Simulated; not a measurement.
A bare Mg wire along [0001], 10 atoms a period, stretched and compressed along its axis from its relaxed period of 4.978 Å, atoms relaxed at each length.

The numbers are results of PBE (plane waves to 420 eV, PAW), not measurements. Mesh 1×1×12. No spin polarisation. One-dimensional cell, images about 11 Å apart. An idealised model, cut from the bulk lattice. It keeps the symmetry and period of its start, so it need not be a minimum against all distortions. Buckling under compression is shut out by symmetry and the short period. Energies are free energies at a Fermi–Dirac width of 0.05 eV, from the unstrained cell.

```csv
strain (%),energy (meV a period),axial force (nN)
-3.0,+2,+0.04
-1.5,+3,-0.05
0.0,0,-0.01
+1.5,-159,+1.39
+3.0,+29,+0.66
+6.0,+114,+1.11
```
